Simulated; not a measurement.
Input of the mobility step, r2SCAN, finite-displacement electron-phonon coupling, linearised Boltzmann equation, Si (Fd-3m). Condition of this run: hydrostatic pressure 2 GPa (the target of the relaxation).

Input:
```
crystal:
  lattice:
    - [0.0, 2.7042952456, 2.7042952456]
    - [2.7042952456, 0.0, 2.7042952456]
    - [2.7042952456, 2.7042952456, 0.0]
  atoms:
    - { symbol: Si, position: [0.0, 0.0, 0.0] }
    - { symbol: Si, position: [0.25, 0.25, 0.25] }
kpoints:
  mp_grid: { grid: [8, 8, 8] }
hamiltonian:
  xc: r2scan
  pseudopotentials: { kind: paw }
scf:
  occupations: { method: fixed }
phonons:
  supercell: [4, 4, 4]
  carrier_mobility: { temperatures: [150, 200, 250, 300, 350, 400, 500, 600] }
```

An excerpt of its output:

```
--- Carrier mobility (electrons): potentials and phonons of a 4×4×4 supercell ---
  scattering by the run's harmonic phonons alone; scattering by impurities, by other carriers and their screening is left out, and so is spin–orbit coupling
  band edge at 7.0217 eV
  valley at (0.0000 0.4216 0.4216), 6 points alike, 0.00 meV above the edge
  a displaced site's charge and quadrupole, each over the dielectric constant: up to 0.000 e and 0.549 e·Å; the charges' sum missed by 0.102 e
  the run chose the mesh 102×102×102 (1.5 steps from a valley's bottom to the thermal energy of 150 K, as the couplings on a denser one leave too little of the memory); type phonons.carrier_mobility.mesh for another
  mobility, cm²/(V·s), of a tensor a third of its trace; what the velocities' spread within the cells of the mesh adds; mean energy transported, in kT; Lorenz number, in (k/e)²:
           mesh  steps/k_T     T (K)         cm⁻³     solution         MRTA        SERTA  in cells    energy    Lorenz
    102×102×102       1.50    150.00          few     7.2296e3     7.1980e3     6.9044e3    7.46 %     1.820     1.391
    102×102×102       1.73    200.00          few     3.8887e3     3.8758e3     3.7348e3    5.68 %     1.745     1.250
    102×102×102       1.94    250.00          few     2.3474e3     2.3414e3     2.2661e3    4.66 %     1.691     1.222
    102×102×102       2.12    300.00          few     1.5462e3     1.5430e3     1.4987e3    4.00 %     1.657     1.241
    102×102×102       2.29    350.00          few     1.0868e3     1.0850e3     1.0568e3    3.52 %     1.634     1.274
    102×102×102       2.45    400.00          few     8.0176e2     8.0065e2     7.8161e2    3.17 %     1.620     1.312
    102×102×102       2.74    500.00          few     4.8384e2     4.8334e2     4.7346e2    2.67 %     1.606     1.389
    102×102×102       3.00    600.00          few     3.2113e2     3.2086e2     3.1512e2    2.32 %     1.604     1.465
       51×51×51       0.75    150.00          few     7.5717e3     7.5399e3     7.4485e3   28.36 %     1.771     1.380
       51×51×51       0.87    200.00          few     3.9857e3     3.9727e3     3.9182e3   22.33 %     1.716     1.251
       51×51×51       0.97    250.00          few     2.3804e3     2.3744e3     2.3421e3   18.58 %     1.674     1.226
       51×51×51       1.06    300.00          few     1.5593e3     1.5561e3     1.5358e3   16.03 %     1.645     1.244
       51×51×51       1.15    350.00          few     1.0928e3     1.0910e3     1.0773e3   14.18 %     1.627     1.276
       51×51×51       1.22    400.00          few     8.0467e2     8.0355e2     7.9395e2   12.77 %     1.614     1.313
       51×51×51       1.37    500.00          few     4.8467e2     4.8415e2     4.7885e2   10.75 %     1.603     1.389
       51×51×51       1.50    600.00          few     3.2140e2     3.2113e2     3.1791e2    9.37 %     1.602     1.465
  SERTA leaves out what is scattered into a state
  not converged in the mesh: from the mesh of half the divisions the mobility moves by up to 4.73 %; 7.5 % of it stand in the velocities' spread within the cells; MRTA moves by up to 4.75 %
  the changes of the potential over all sites missed a rigid shift's by 0.01 % (the site terms' by 0.39 %, the kinetic term's by 0.10 %)
  the long waves of the potentials, up to 0.503 1/Å, are read off 3 elongated supercells
  the phonons are corrected at the wavevectors of the elongated supercells: the repeat alone misses a frequency there by up to 8.03 %, and what leaves one of them out by up to 5.19 %
```

Scattering by harmonic phonons alone: no impurities, screening or carrier-carrier scattering, bands fixed at 0 K. From a coarser fine mesh the values given move by up to 5 %. The mesh was bound by memory.
